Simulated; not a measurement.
Starting structure for the (113) surface of silicon, 1 pair of surface atoms bonded, one H, on a paired Si at depth 0.0 Å (bottom of the slab: built like the top, H on every dangling bond, free).

```
CELL_PARAMETERS angstrom
      7.73575     0.00000     0.00000
      1.93394     6.41414     0.00000
      0.00000     0.00000    32.50000
ATOMIC_POSITIONS crystal
  Si 0.10077 0.00000 0.29067
  Si 0.39923 0.00000 0.29067
  Si 0.40909 0.36364 0.30336
  Si 0.90909 0.36364 0.30336
  Si 0.13636 0.45455 0.34142
  Si 0.63636 0.45455 0.34142
  Si 0.54545 0.81818 0.35410
  Si 0.04545 0.81818 0.35410
  Si 0.27273 0.90909 0.39216
  Si 0.77273 0.90909 0.39216
  Si 0.68182 0.27273 0.40485
  Si 0.18182 0.27273 0.40485
  Si 0.40909 0.36364 0.44291
  Si 0.90909 0.36364 0.44291
  Si 0.81818 0.72727 0.45560
  Si 0.31818 0.72727 0.45560
  Si 0.54545 0.81818 0.49366
  Si 0.04545 0.81818 0.49366
  Si 0.95455 0.18182 0.50634
  Si 0.45455 0.18182 0.50634
  Si 0.68182 0.27273 0.54440
  Si 0.18182 0.27273 0.54440
  Si 0.09091 0.63636 0.55709
  Si 0.59091 0.63636 0.55709
  Si 0.81818 0.72727 0.59515
  Si 0.31818 0.72727 0.59515
  Si 0.22727 0.09091 0.60784
  Si 0.72727 0.09091 0.60784
  Si 0.95455 0.18182 0.64590
  Si 0.45455 0.18182 0.64590
  Si 0.36364 0.54545 0.65858
  Si 0.86364 0.54545 0.65858
  Si 0.09091 0.63636 0.69664
  Si 0.59091 0.63636 0.69664
  Si 0.39923 0.00000 0.70933
  Si 0.10077 0.00000 0.70933
  H  0.06183 0.93987 0.24862
  H  0.46823 0.93987 0.24862
  H  0.38069 0.47724 0.26372
  H  0.88069 0.47724 0.26372
  H  0.43817 0.06013 0.75138
```

Computed with PBE (plane waves to 420 eV, PAW).

Slab: 41 atoms, 16.3 Å thick at the start with caps and adatoms; k 4x5x1, smearing 0.025 eV, dipole-corrected; 4 atoms held, the rest relaxed; no symmetry held; spin-polarised, no spin-orbit, no U. Held atoms (counted from 1): 17, 18, 19, 20.

Question: Which atoms move most when this structure relaxes, how far, and what energy is gained?

Answer: the energy falls by 1.32 eV. In PBE it is, or lies within 0.01 eV a 1x1 cell of, the lowest of the 2 structures of its composition computed so far; subsurface sites and larger cells were not tried. Moves over a fifth of the largest (Å, atoms counted from 1):

```
atom     Δx     Δy     Δz
----  -----  -----  -----
Si33   0.12   0.40  -0.48
H41    0.23   0.18  -0.27
H37   -0.20  -0.16   0.25
H38    0.13  -0.17   0.20
Si1   -0.07   0.06   0.15
Si31   0.05  -0.13  -0.04
Si2    0.04   0.03   0.13
Si35   0.02  -0.05  -0.12
Si36  -0.10   0.06   0.06
```

Path of the relaxation:

```json
[
 {"step": "1", "E − E_final (eV)": "1.324", "largest force component (eV/Å)": "1.391"},
 {"step": "2", "E − E_final (eV)": "0.238", "largest force component (eV/Å)": "0.497"},
 {"step": "3", "E − E_final (eV)": "0.123", "largest force component (eV/Å)": "0.219"},
 {"step": "4", "E − E_final (eV)": "0.097", "largest force component (eV/Å)": "0.257"},
 {"step": "6", "E − E_final (eV)": "0.047", "largest force component (eV/Å)": "0.335"},
 {"step": "7", "E − E_final (eV)": "0.012", "largest force component (eV/Å)": "0.222"},
 {"step": "8", "E − E_final (eV)": "0.002", "largest force component (eV/Å)": "0.073"},
 {"step": "9", "E − E_final (eV)": "0.000", "largest force component (eV/Å)": "0.011"}
]
```
